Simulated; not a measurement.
# What tensor shear ε_xz = −0.43 % does to SnSe

The reference is SnSe in the rock salt structure (space group Fm-3m, No. 225; a = 6.0609 Å; a model cell). Axes: x, y, z lie along the cube axes.

Now apply this change: tensor shear ε_xz = −0.43 % (engineering shear γ = -0.0086); the atoms relax in the strained cell.

All numbers come from PBE (plane waves to 420 eV, PAW, spin-orbit coupling left out). k-mesh 9×9×9 (Γ-centred); smearing 0.05 eV (Fermi–Dirac).

```csv
quantity,base,changed,shift
volume per atom,27.83 Å³,27.83 Å³,0.00 Å³
space group,Fm-3m (No. 225),Immm (No. 71),–
shortest interatomic distance,303.0 pm,303.0 pm,0.0 pm
energy relative to the base (free energy F),0 meV/atom,+0.1 meV/atom,+0.1 meV/atom
"pressure (mean of the normal stresses, compression positive)",0.0 GPa,0.0 GPa,0.0 GPa
band gap,zero,zero,–
"stress (xx, yy, zz, yz, xz, xy; compression positive) (rough)",–,"(0.0, 0.0, 0.0, 0.0, 0.2, 0.0) GPa",–
```

A case with no gap was solved on a k-mesh chosen for an insulator, which is coarse for it. Without a gap, meshes like the base's 9×9×9 leave anisotropic stresses uncertain by several tenths of a GPa, and small strain energies with them. Whether these cells are dynamically stable was not tested. The base started in P3_121 and relaxed to Fm-3m at this level. The final runs are not spin-polarised. Gaps under 0.05 eV, about the width of the smearing, are given as zero. The zero or small gap of SnSe can change with the level of theory.

The program is an electronic-structure code.
